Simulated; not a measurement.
Defect: interstitial Zn in zinc-blende BN, charge state +2. These are PBE, PAW (plane waves to 420 eV) values and carry that method's errors.

64-site cell at the relaxed PBE lattice, a 2×2×2 k-point mesh shifted by half a step, smearing 0.01 eV, spin-restricted, no finite-size correction. Static, classical nuclei. The charge state is imposed; whether it is stable for some Fermi level was not computed. Sites that were not tried may lie lower. The start lies 0.55 eV above the lowest site run (PBE).

Barriers: single points on a 3×3×3 k-point mesh shifted by half a step at the bands' geometries.

Relaxed starting cell (atoms counted from 1):

```yaml
crystal:
  lattice:
    - [7.24967, 0.00000, 0.00000]
    - [0.00000, 7.24967, 0.00000]
    - [0.00000, 0.00000, 7.24967]
  atoms:
    - { symbol: B, position: [0.99538, 0.99771, 0.99973] }
    - { symbol: B, position: [0.00138, 0.00176, 0.49904] }
    - { symbol: B, position: [0.99022, 0.50660, 0.99499] }
    - { symbol: B, position: [0.99735, 0.50108, 0.50504] }
    - { symbol: B, position: [0.50545, 0.99058, 0.99418] }
    - { symbol: B, position: [0.50069, 0.99575, 0.50307] }
    - { symbol: B, position: [0.50346, 0.50385, 0.99698] }
    - { symbol: B, position: [0.50624, 0.50583, 0.51022] }
    - { symbol: N, position: [0.12847, 0.12884, 0.37196] }
    - { symbol: N, position: [0.11596, 0.11808, 0.86516] }
    - { symbol: N, position: [0.11770, 0.63565, 0.38445] }
    - { symbol: N, position: [0.12296, 0.62507, 0.87290] }
    - { symbol: N, position: [0.63525, 0.11635, 0.38272] }
    - { symbol: N, position: [0.62753, 0.12333, 0.87572] }
    - { symbol: N, position: [0.62471, 0.62791, 0.37747] }
    - { symbol: N, position: [0.62377, 0.62415, 0.87665] }
    - { symbol: B, position: [0.99281, 0.25550, 0.25487] }
    - { symbol: B, position: [0.99780, 0.25074, 0.74733] }
    - { symbol: B, position: [0.99050, 0.75716, 0.24909] }
    - { symbol: B, position: [0.99815, 0.75060, 0.74927] }
    - { symbol: B, position: [0.54876, 0.26602, 0.29415] }
    - { symbol: B, position: [0.50760, 0.24580, 0.74742] }
    - { symbol: B, position: [0.49984, 0.75328, 0.25294] }
    - { symbol: B, position: [0.49940, 0.74759, 0.74894] }
    - { symbol: N, position: [0.09560, 0.39996, 0.13671] }
    - { symbol: N, position: [0.12576, 0.37473, 0.62489] }
    - { symbol: N, position: [0.11868, 0.87270, 0.12327] }
    - { symbol: N, position: [0.12437, 0.87501, 0.62344] }
    - { symbol: N, position: [0.63226, 0.37651, 0.13160] }
    - { symbol: N, position: [0.63055, 0.37572, 0.63156] }
    - { symbol: N, position: [0.62487, 0.87457, 0.12587] }
    - { symbol: N, position: [0.62524, 0.87322, 0.62663] }
    - { symbol: B, position: [0.24555, 0.99317, 0.24529] }
    - { symbol: B, position: [0.25133, 0.99087, 0.74364] }
    - { symbol: B, position: [0.20630, 0.54910, 0.23481] }
    - { symbol: B, position: [0.24748, 0.50021, 0.74752] }
    - { symbol: B, position: [0.75310, 0.99819, 0.25006] }
    - { symbol: B, position: [0.75116, 0.99851, 0.75019] }
    - { symbol: B, position: [0.75302, 0.50798, 0.25500] }
    - { symbol: B, position: [0.75149, 0.49979, 0.75321] }
    - { symbol: N, position: [0.36371, 0.09593, 0.10082] }
    - { symbol: N, position: [0.37715, 0.11906, 0.62809] }
    - { symbol: N, position: [0.36885, 0.63262, 0.12430] }
    - { symbol: N, position: [0.37455, 0.62524, 0.62623] }
    - { symbol: N, position: [0.87554, 0.12614, 0.12606] }
    - { symbol: N, position: [0.87698, 0.12475, 0.62579] }
    - { symbol: N, position: [0.86887, 0.63092, 0.12509] }
    - { symbol: N, position: [0.87380, 0.62562, 0.62758] }
    - { symbol: B, position: [0.26560, 0.20666, 0.95169] }
    - { symbol: B, position: [0.25511, 0.24593, 0.50763] }
    - { symbol: B, position: [0.24544, 0.75337, 0.99283] }
    - { symbol: B, position: [0.25036, 0.75347, 0.50261] }
    - { symbol: B, position: [0.75291, 0.24785, 0.00059] }
    - { symbol: B, position: [0.75678, 0.25172, 0.50992] }
    - { symbol: B, position: [0.74722, 0.75185, 0.00103] }
    - { symbol: B, position: [0.75024, 0.75154, 0.50228] }
    - { symbol: N, position: [0.39958, 0.36410, 0.40486] }
    - { symbol: N, position: [0.37613, 0.36920, 0.86816] }
    - { symbol: N, position: [0.37436, 0.87591, 0.37466] }
    - { symbol: N, position: [0.37535, 0.86923, 0.86987] }
    - { symbol: N, position: [0.87234, 0.37752, 0.38175] }
    - { symbol: N, position: [0.87419, 0.37493, 0.87557] }
    - { symbol: N, position: [0.87463, 0.87736, 0.37605] }
    - { symbol: N, position: [0.87285, 0.87417, 0.87519] }
    - { symbol: Zn, position: [0.33304, 0.33337, 0.16740] }
```
Cell charge +2.

End state 1 differs by these moves (Å; atoms that move under 0.08 Å are left out):

```tsv
atom	element	Δx	Δy	Δz
2	B	-0.06	-0.08	0.06
5	B	-0.06	0.08	0.06
9	N	-0.21	-0.24	-0.05
10	N	0.06	0.06	0.09
11	N	0.04	-0.02	-0.10
17	B	-0.31	-0.35	0.09
21	B	-0.31	-0.15	-0.27
22	B	0.00	0.04	0.08
25	N	0.29	0.00	-0.29
34	B	-0.02	0.05	0.08
35	B	0.19	0.00	-0.19
36	B	0.04	0.06	0.05
37	B	-0.08	-0.05	0.02
39	B	-0.05	-0.06	-0.04
41	N	0.05	0.24	0.21
43	N	0.10	0.02	-0.04
45	N	-0.09	-0.06	-0.06
49	B	-0.09	0.35	0.31
50	B	0.27	0.15	0.31
54	B	-0.08	-0.04	0.00
65	Zn	-1.21	0.00	1.21
```

### Question
Give the forward and backward barriers to end state 1 at the level PBE, PAW.

### Answer
forward 0.33 eV, backward 0.33 eV; at the saddle point atom 65 has neighbours B at 1.93, 2 B at 2.01, 2 B at 2.04, B at 2.16; N at 1.71, N at 1.73, 2 N at 1.81 Å. The check of the saddle point's order was inconclusive, and it lies on a symmetry element of the cell, where a band can be held.

End state 2 differs by these moves (Å; atoms that move under 0.08 Å are left out):

| atom | element | Δx | Δy | Δz |
|---|---|---|---|---|
| 7 | B | 0.29 | -0.14 | -0.33 |
| 8 | B | -0.01 | -0.08 | -0.02 |
| 10 | N | 0.07 | 0.06 | 0.08 |
| 16 | N | 0.06 | 0.07 | -0.08 |
| 21 | B | -0.47 | -0.47 | 0.00 |
| 25 | N | 0.16 | -0.14 | -0.09 |
| 29 | N | 0.16 | 0.07 | -0.22 |
| 34 | B | -0.01 | 0.06 | 0.07 |
| 40 | B | 0.06 | -0.01 | -0.07 |
| 41 | N | 0.07 | 0.16 | 0.22 |
| 43 | N | -0.14 | 0.16 | 0.09 |
| 49 | B | -0.14 | 0.29 | 0.33 |
| 50 | B | -0.08 | -0.01 | 0.02 |
| 57 | N | -0.10 | -0.10 | 0.00 |
| 65 | Zn | 0.61 | 0.61 | 0.00 |

### Question
What is the computed forward and backward barriers to end state 2 (PBE, PAW)?

### Answer
forward 0.16 eV, backward 0.16 eV; at the saddle point atom 65 has neighbours B at 1.80, B at 1.82, 2 B at 1.92; N at 1.78, 2 N at 1.91, 2 N at 1.98, N at 2.15 Å. The check of the saddle point's order was inconclusive, and it lies on a symmetry element of the cell, where a band can be held.
